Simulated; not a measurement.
The reference is P (space group Cmce, No. 64; layered, stacked along the Cartesian y axis; relaxed with 0.1 eV smearing).

```
P
1.0
    1.66147    -5.09300     0.00000
    1.66147     5.09300     0.00000
    0.00000     0.00000     4.15785
P
4
Direct
  0.89346   0.10654   0.07150
  0.10654   0.89346   0.92850
  0.39346   0.60654   0.42850
  0.60654   0.39346   0.57150
```

Cartesian axes are those of the cell as printed.

Method: PBE-D3(BJ) (plane waves to 420 eV, PAW, no SOC), earlier PAW set.

Before the change:

The shortest interatomic distance is 2.228 Å.

The change: biaxial strain −0.73 %, plane normal [001], relaxed out of plane (Cartesian); in-plane vectors clamped, the third vector and the atoms free.

### Question
Estimate the effect on the in-plane stress, out-of-plane strain and shortest interatomic distance.

### Answer
The mean in-plane stress (compression positive) is +0.9 GPa; the out-of-plane strain amounts to +0.80 %; the shortest interatomic distance shrinks by 0.006 Å, from 2.228 Å to 2.222 Å.

Stability against distortions was not tested.

The program is a first-principles code.
